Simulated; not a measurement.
For Hf (model structure, started from the diamond type, Fd-3m, No. 227, 2 atoms in the cell), LDA (PAW) gives:

* **lattice constant a**: 6.219 Å
* **bulk modulus**: 31.7 GPa
* **cohesive energy**: 4.79 eV/atom

Q: What does r²SCAN (plane waves, PAW) give for the same quantities?

A: 
- lattice constant a: 6.463 Å (rises by 3.9 %)
- bulk modulus: 22.3 GPa (falls by 30 %)
- cohesive energy: 3.38 eV/atom (decreases by 1.41 eV/atom)

Changes are worked out from the printed values.

Unless a cell is named, each level is at its own relaxed cell (LDA 30.06, r²SCAN 33.74 Å³/atom).

Levels without +SOC leave out spin–orbit coupling, which shifts energies and cells of such heavy elements.

Caveats: the bulk modulus is −V dP/dV from two relaxed cells at ±2 % in volume (LDA, r²SCAN). The program's density-functional and Hartree–Fock values are scalar-relativistic unless marked +SOC, with PAW data made under PBE.

A model structure was made by putting elements into a prototype or built by hand; it is no filed structure, need not be a known phase, and can be a saddle point held by its symmetry.
